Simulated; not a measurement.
Start of a relaxation of (AlP)17/(GaAs)1 zinc blende (111) superlattice on GaAs:

```
CELL_PARAMETERS angstrom
      4.06308     0.00000     0.00000
     -2.03154     3.51873     0.00000
      0.00000     0.00000    55.69639
ATOMIC_POSITIONS crystal
  Al 0.00000 0.00000 0.00000
  P  0.00000 0.00000 0.04149
  Al 0.33333 0.66667 0.05532
  P  0.33333 0.66667 0.09681
  Al 0.66667 0.33333 0.11064
  P  0.66667 0.33333 0.15213
  Al 0.00000 0.00000 0.16596
  P  0.00000 0.00000 0.20745
  Al 0.33333 0.66667 0.22128
  P  0.33333 0.66667 0.26277
  Al 0.66667 0.33333 0.27660
  P  0.66667 0.33333 0.31809
  Al 0.00000 0.00000 0.33192
  P  0.00000 0.00000 0.37342
  Al 0.33333 0.66667 0.38725
  P  0.33333 0.66667 0.42874
  Al 0.66667 0.33333 0.44257
  P  0.66667 0.33333 0.48406
  Al 0.00000 0.00000 0.49789
  P  0.00000 0.00000 0.53938
  Al 0.33333 0.66667 0.55321
  P  0.33333 0.66667 0.59470
  Al 0.66667 0.33333 0.60853
  P  0.66667 0.33333 0.65002
  Al 0.00000 0.00000 0.66385
  P  0.00000 0.00000 0.70534
  Al 0.33333 0.66667 0.71917
  P  0.33333 0.66667 0.76066
  Al 0.66667 0.33333 0.77449
  P  0.66667 0.33333 0.81598
  Al 0.00000 0.00000 0.82981
  P  0.00000 0.00000 0.87130
  Al 0.33333 0.66667 0.88513
  P  0.33333 0.66667 0.92662
  Ga 0.66667 0.33333 0.94098
  As 0.66667 0.33333 0.98564
```

Calculation: PBE (plane waves to 420 eV, PAW). No spin–orbit coupling. Its k-point mesh 9×9×1, Fermi–Dirac width 0.01 eV.

Held fixed: cell quantities a, b, angles; free forces relaxed under 0.02 eV/Å.

### Question
What does it relax into, and how much energy is released?

### Answer
The energy falls by 0.388 eV, and the end has space group P3m1, which the start had and the run cannot lower.

```
CELL_PARAMETERS angstrom
      4.06308     0.00000     0.00000
     -2.03154     3.51873     0.00000
      0.00000     0.00000    56.23542
ATOMIC_POSITIONS crystal
  Al 0.00000 0.00000 0.99922
  P  0.00000 0.00000 0.04171
  Al 0.33333 0.66667 0.05465
  P  0.33333 0.66667 0.09711
  Al 0.66667 0.33333 0.10999
  P  0.66667 0.33333 0.15244
  Al 0.00000 0.00000 0.16532
  P  0.00000 0.00000 0.20777
  Al 0.33333 0.66667 0.22067
  P  0.33333 0.66667 0.26312
  Al 0.66667 0.33333 0.27603
  P  0.66667 0.33333 0.31849
  Al 0.00000 0.00000 0.33139
  P  0.00000 0.00000 0.37385
  Al 0.33333 0.66667 0.38676
  P  0.33333 0.66667 0.42922
  Al 0.66667 0.33333 0.44213
  P  0.66667 0.33333 0.48459
  Al 0.00000 0.00000 0.49750
  P  0.00000 0.00000 0.53995
  Al 0.33333 0.66667 0.55286
  P  0.33333 0.66667 0.59532
  Al 0.66667 0.33333 0.60822
  P  0.66667 0.33333 0.65068
  Al 0.00000 0.00000 0.66359
  P  0.00000 0.00000 0.70604
  Al 0.33333 0.66667 0.71895
  P  0.33333 0.66667 0.76141
  Al 0.66667 0.33333 0.77432
  P  0.66667 0.33333 0.81678
  Al 0.00000 0.00000 0.82970
  P  0.00000 0.00000 0.87216
  Al 0.33333 0.66667 0.88493
  P  0.33333 0.66667 0.92728
  Ga 0.66667 0.33333 0.94044
  As 0.66667 0.33333 0.98466
```
